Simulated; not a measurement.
Functionals compared on a constructed model of the (111)A surface of zinc-blende GaAs (in the relaxation 1 As–As bonds broke), Ga-terminated, 2x2 As adatom at T4 (bottom of the slab: 3 H on 4 bottom sites), in the program (plane waves, PAW). The structure was relaxed with PBE; the other rows are single points on it. Cutoff 420 eV (500 eV for r2SCAN).

Set-up: 36 atoms, 14.0 Å thick at the start with caps and adatoms (thin: gaps and levels are the slab's own); mesh 3x3x1; 0.025 eV smearing; dipole correction on; 8 atoms held, the rest relaxed; symmetry of the start imposed; no spin, no spin-orbit, no U. In PBE it lies 0.03 eV a 1x1 cell over the lowest computed structure of the same composition (2x2 As adatom at H3). These notes are the PBE run's.

| functional | gap of the slab on its k-mesh (eV) | highest filled level below the top vacuum level (eV) | rough cost of the single point |
|---|---|---|---|
| PBE | 0.28 | 4.95 | – |
| r2SCAN | … | … | around 5 core-minutes (rough) |

Problem. Complete the blanks.

Solution. 
- r2SCAN, gap of the slab on its k-mesh (eV): 0.54
- r2SCAN, highest filled level below the top vacuum level (eV): 5.18

The program is a quantum-chemistry and plane-wave code.
